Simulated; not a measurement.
## How far PBE and r2SCAN part for InN

Consider InN in the wurtzite structure (space group P6_3mc, No. 186; a = 3.5805 Å, c = 5.7878 Å).

(Cell as relaxed with PBE.)

Levels (PAW): PBE (420 eV, no spin-orbit coupling); r2SCAN (500 eV, no spin-orbit coupling).

Each level relaxes its own structure.

| quantity | PBE | r2SCAN |
|---|---|---|
| volume per atom | 16.06 Å³ | 15.59 Å³ |
| lattice parameter a | 3.581 Å | 3.547 Å |
| lattice parameter c | 5.788 Å | 5.723 Å |

PBE's volume per atom lies 0.47 Å³ above r2SCAN's (3.0 %); PBE's lattice parameter a lies 0.0330 Å above r2SCAN's (0.9 %); PBE's lattice parameter c lies 0.065 Å above r2SCAN's (1.1 %). Neither level is exact; r2SCAN is the comparison here, not a measurement.

No phonon test of stability was made. All final runs are without spin polarisation.
